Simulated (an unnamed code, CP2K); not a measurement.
An unnamed-code input for a self-consistent single point of SrCuSeF (P4/nmm, 8 atoms in the cell) (DFT, LDA (PW92), plane waves, PAW files made with PBE):

Unnamed-code input:
```yaml
# SrCuSeF
crystal:
  lattice:
    - [4.132292, 0.000000, 0.000000]
    - [0.000000, 4.132292, 0.000000]
    - [0.000000, 0.000000, 8.984881]
  atoms:
    - { symbol: Sr, position_ang: [0.000000, 2.066146, 5.946643] }
    - { symbol: Sr, position_ang: [2.066146, 0.000000, 3.038238] }
    - { symbol: Cu, position_ang: [2.066146, 2.066146, 0.000000] }
    - { symbol: Cu, position_ang: [0.000000, 0.000000, 0.000000] }
    - { symbol: Se, position_ang: [2.066146, 0.000000, 7.467964] }
    - { symbol: Se, position_ang: [0.000000, 2.066146, 1.516917] }
    - { symbol: F, position_ang: [0.000000, 0.000000, 4.492440] }
    - { symbol: F, position_ang: [2.066146, 2.066146, 4.492440] }
basis:
  ecutwfc: 420.0
kpoints:
  mp_grid: { grid: [5, 5, 3] }
hamiltonian:
  xc: lda
  pseudopotentials: { paw: { folder: ./paw }, kind: paw }
scf:
  occupations: { method: fixed }
output:
  forces: true
  eigenvalues: true
  stress: true
```

Write the same calculation as an input for CP2K.

One input that does it (others would too):

```
&GLOBAL
  PROJECT bulk
  RUN_TYPE ENERGY_FORCE
  PRINT_LEVEL MEDIUM
&END GLOBAL
&FORCE_EVAL
  METHOD Quickstep
  STRESS_TENSOR ANALYTICAL
  &DFT
    BASIS_SET_FILE_NAME BASIS_MOLOPT
    POTENTIAL_FILE_NAME GTH_POTENTIALS
    &QS
      METHOD GPW
      EPS_DEFAULT 1E-10
    &END QS
    &MGRID
      CUTOFF 600
      REL_CUTOFF 60
      NGRIDS 5
    &END MGRID
    &SCF
      SCF_GUESS ATOMIC
      EPS_SCF 1E-6
      MAX_SCF 100
      ADDED_MOS 12
      &DIAGONALIZATION
        ALGORITHM STANDARD
      &END DIAGONALIZATION
      &MIXING
        METHOD BROYDEN_MIXING
        ALPHA 0.3
        NBUFFER 12
        BETA 1
      &END MIXING
    &END SCF
    &KPOINTS
      SCHEME MONKHORST-PACK 5 5 3
    &END KPOINTS
    &XC
      &XC_FUNCTIONAL PADE
      &END XC_FUNCTIONAL
    &END XC
    &PRINT
      &MO
        EIGENVALUES T
        OCCUPATION_NUMBERS T
        NDIGITS 8
        FILENAME mo
        &EACH
          QS_SCF 0
        &END EACH
        ADD_LAST NUMERIC
      &END MO
      &MULLIKEN ON
      &END MULLIKEN
    &END PRINT
  &END DFT
  &SUBSYS
    &CELL
      A 4.13229200 0.00000000 0.00000000
      B 0.00000000 4.13229200 0.00000000
      C 0.00000000 0.00000000 8.98488100
      PERIODIC XYZ
    &END CELL
    &COORD
      SCALED
      Sr       0.00000000     0.50000000     0.66185000
      Sr       0.50000000     0.00000000     0.33815000
      Cu       0.50000000     0.50000000     0.00000000
      Cu       0.00000000     0.00000000     0.00000000
      Se       0.50000000     0.00000000     0.83117000
      Se       0.00000000     0.50000000     0.16883000
      F        0.00000000     0.00000000     0.50000000
      F        0.50000000     0.50000000     0.50000000
    &END COORD
    &KIND Sr
      BASIS_SET DZVP-MOLOPT-SR-GTH-q10
      POTENTIAL GTH-PADE-q10
    &END KIND
    &KIND Cu
      BASIS_SET DZVP-MOLOPT-SR-GTH-q11
      POTENTIAL GTH-PADE-q11
    &END KIND
    &KIND Se
      BASIS_SET DZVP-MOLOPT-SR-GTH-q6
      POTENTIAL GTH-PADE-q6
    &END KIND
    &KIND F
      BASIS_SET DZVP-MOLOPT-SR-GTH-q7
      POTENTIAL GTH-PADE-q7
    &END KIND
  &END SUBSYS
  &PRINT
    &FORCES ON
    &END FORCES
    &STRESS_TENSOR ON
    &END STRESS_TENSOR
  &END PRINT
&END FORCE_EVAL
```

Basis, cutoffs, solver keys and any potentials are the target program's own. This input uses DFT LDA (Pade form), GPW, DZVP-MOLOPT-SR-GTH basis, GTH-PADE potentials (GTH_POTENTIALS). LDA parametrisations can differ slightly between programs.

The starting cell comes from a database of computed structures (which also holds hypothetical and non-ambient phases and stackings), without a prior relaxation at this level. Its lattice was rescaled by a random factor within 2.5 % of one.
